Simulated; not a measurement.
**HgSe: energy against volume**

HgSe (zinc blende, F-43m, 28.833 Å³/atom at rest, cube axes along x, y and z) under an equal strain ε along all three axes. PBEsol in a plane-wave DFT program (PAW, default set), 420 eV, 9×9×9 Γ-centred mesh, Fermi-Dirac smearing 0.05 eV; ions are relaxed within the symmetry of each cell.

Here V stands for volume and E for E less E0.

```
volume (Å³/atom)  E less E0 (meV/atom)  pressure (GPa)
----------------  --------------------  --------------
27.137                           18.22            3.65
27.554                           10.05            2.63
27.976                            4.39            1.69
28.402                            1.08            0.81
28.833                            0.00            0.01
29.267                            1.00           -0.74
29.706                            3.97           -1.42
30.150                            8.79           -2.05
30.597                           15.35           -2.63
31.506                               ?               ?
```

Task: Fit E against V with the third-order Birch-Murnaghan form, a cubic in V^(-2/3), and predict the withheld value at V = 31.506.

Result: With u = V^(-2/3) - 0.1064, the rows have u = 0.0043368, 0.0032167, 0.0021116, 0.0010239, -0.0000494, -0.0011034, -0.0021433, -0.0031694, -0.0041773. Least squares gives E = -0.002 + 107.0·u + 924206·u² + 4564278·u³. Residuals (row less fit): 0.003, -0.007, 0.002, -0.001, 0.005, 0.001, 0.001, -0.007, 0.004; standard error 0.006 (degrees of freedom: 5). Its minimum lies at u = -0.0000579, so V0 = (0.1063421)^(-3/2) = 28.84. There d²E/du² = 1847000 and d³E/du³ = 2.739e7, so B0 = (4/9) × 28.84^(-7/3) × 1847000 × 0.160218 = 51.6 GPa (the last factor turns the table's units into GPa). At the withheld row, u = -0.0061531, so E = -0.002 + 107.0 × (-0.0061531) + 924206 × (-0.0061531)² + 4564278 × (-0.0061531)³ = 33.267 meV/atom. The calculation gives 33.26 meV/atom, 0.007 meV/atom below the prediction (0.0 % of the range of E in the table). The row lies outside the fitted rows, so this is an extrapolation. The fitted rows scatter only by rounding.

This level leaves no gap over 0.05 eV at strains (in %) of -2.00, -1.50, -1.00, -0.50, 0.00, 0.50, 1.00, 1.50, 2.00, 3.00, where the mesh may be coarse. Other structures, which can take over under pressure, weren't tried. Rows are the converged runs of the series near zero and its far end; series whose fitted rows scatter by over a few per cent of the range, as at a crossing or softening among them, aren't shown in this form.
